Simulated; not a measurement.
Starting structure for the (100) surface of rock-salt TiN, W on half the Ti sites of the top plane, c(2x2) (bottom of the slab: a bare face, its two planes held).

```yaml
crystal:
  lattice:
    - [3.00301, 3.00301, 0.00000]
    - [-3.00301, 3.00301, 0.00000]
    - [0.00000, 0.00000, 27.00000]
  atoms:
    - { symbol: N, position: [0.00000, 0.00000, 0.30327] }
    - { symbol: N, position: [0.50000, 0.50000, 0.30327] }
    - { symbol: Ti, position: [0.50000, 0.00000, 0.30327] }
    - { symbol: Ti, position: [0.00000, 0.50000, 0.30327] }
    - { symbol: N, position: [0.50000, 0.00000, 0.38192] }
    - { symbol: N, position: [0.00000, 0.50000, 0.38192] }
    - { symbol: Ti, position: [0.00000, 0.00000, 0.38192] }
    - { symbol: Ti, position: [0.50000, 0.50000, 0.38192] }
    - { symbol: N, position: [0.00000, 0.00000, 0.46057] }
    - { symbol: N, position: [0.50000, 0.50000, 0.46057] }
    - { symbol: Ti, position: [0.50000, 0.00000, 0.46057] }
    - { symbol: Ti, position: [0.00000, 0.50000, 0.46057] }
    - { symbol: N, position: [0.50000, 0.00000, 0.53921] }
    - { symbol: N, position: [0.00000, 0.50000, 0.53921] }
    - { symbol: Ti, position: [0.00000, 0.00000, 0.53921] }
    - { symbol: Ti, position: [0.50000, 0.50000, 0.53921] }
    - { symbol: N, position: [0.00000, 0.00000, 0.61786] }
    - { symbol: N, position: [0.50000, 0.50000, 0.61786] }
    - { symbol: Ti, position: [0.50000, 0.00000, 0.61786] }
    - { symbol: Ti, position: [0.00000, 0.50000, 0.61786] }
    - { symbol: N, position: [0.50000, 0.00000, 0.69673] }
    - { symbol: N, position: [0.00000, 0.50000, 0.69673] }
    - { symbol: W, position: [0.00000, 0.00000, 0.69673] }
    - { symbol: Ti, position: [0.50000, 0.50000, 0.69673] }
```

Computed with PBE (plane waves to 420 eV, PAW).

Set-up: 24 atoms, 10.6 Å thick at the start with caps and adatoms (thin: gaps and levels are the slab's own); mesh 9x9x1; 0.1 eV smearing; dipole correction on; 8 atoms held, the rest relaxed; symmetry of the start imposed; no spin, no spin-orbit, no U. Held atoms (counted from 1): 1, 2, 3, 4, 5, 6, 7, 8.

Q: Which atoms move most when this structure relaxes, how far, and what energy is gained?

A: the energy falls by 0.60 eV. It is one candidate, not shown to be the stable structure of the face. Moves over a fifth of the largest (Å, atoms counted from 1):

| atom | Δx | Δy | Δz |
|---|---|---|---|
| W23 | 0.00 | 0.00 | -0.16 |
| N21 | 0.00 | 0.00 | 0.14 |
| N22 | 0.00 | 0.00 | 0.14 |
| Ti24 | 0.00 | 0.00 | -0.12 |
| N17 | 0.00 | 0.00 | -0.05 |
| Ti15 | 0.00 | 0.00 | -0.04 |

Path of the relaxation:

```
step  E − E_final (eV)  largest force component (eV/Å)
----  ----------------  ------------------------------
1                0.601                           2.706
2                0.106                           1.186
3                0.028                           0.836
4                0.001                           0.069
5                0.000                           0.032
6                0.000                           0.006
```
